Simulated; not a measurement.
The parent structure is TeO₂ (space group P4_12_12, No. 92).

```cif
data_O8Te4
_chemical_formula_sum 'Te4 O8'
_space_group_name_H-M_alt 'P41212'
_space_group_IT_number 92
_space_group_name_Hall 'P 4abw 2nw'
_cell_length_a 4.83658
_cell_length_b 4.83658
_cell_length_c 7.46918
_cell_angle_alpha 90.000
_cell_angle_beta 90.000
_cell_angle_gamma 90.000
loop_
_atom_site_label
_atom_site_type_symbol
_atom_site_symmetry_multiplicity
_atom_site_Wyckoff_symbol
_atom_site_fract_x
_atom_site_fract_y
_atom_site_fract_z
_atom_site_occupancy
Te1 Te 4 a 0.02053 0.02053 0.00000 1
O1 O 8 b 0.14162 0.25029 0.19289 1
```

Method: plane-wave PAW DFT at the PBEsol level (unnamed code 420 eV), spin-orbit coupling left out.

One change was made to it. Results:

The band gap is still 2.87 eV; the lattice parameter a decreases by 1.3 pm to 482.4 pm; the smallest direct gap hardly moves (2.96 eV against 2.97 eV).

**Question.** Which of these changes matches the shifts?
A) pressure −1 GPa
B) pressure 0.7 GPa
C) pressure 0.3 GPa
D) pressure 1.5 GPa

**Answer.** C, pressure 0.3 GPa. For comparison, the lattice parameter a in the other runs: pressure 0.7 GPa gives 480.8 pm; pressure −1 GPa gives 488.4 pm; pressure 1.5 GPa gives 477.9 pm.

Spin-orbit coupling, missing from the scalar runs, can matter with Te. Load acts through the strain it causes; cell and atoms are relaxed under it. No phonon test of stability was made.
